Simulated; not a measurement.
Results of PBEsol (plane waves, PAW) for NiAs-type NiSb.

Run with plane-wave cutoff 560 eV, 12×12×8 k mesh (along the axes of the cell as run), Fermi–Dirac smearing 0.1 eV, perturbation theory, no spin polarisation, scalar-relativistic PAW data made under PBE.

Computed at the level's own relaxed cell.

```
CELL_PARAMETERS angstrom
      3.91613     0.00000     0.00000
     -1.95807     3.39147     0.00000
      0.00000     0.00000     5.06990
ATOMIC_POSITIONS crystal
  Ni 0.00000 0.00000 0.00000
  Ni 0.00000 0.00000 0.50000
  Sb 0.66667 0.33333 0.75000
  Sb 0.33333 0.66667 0.25000
```

Harmonic phonon frequencies (cm⁻¹; i marks an imaginary mode):

| q point | frequencies |
|---|---|
| Γ | 0 0 0 136 136 137 137 149 165 216 216 266 |
| M | 75 95 115 133 135 147 149 170 192 194 210 275 |
| K | 81 81 117 123 123 143 170 183 183 205 205 276 |

No imaginary mode appears at these points.

The program is a first-principles code.
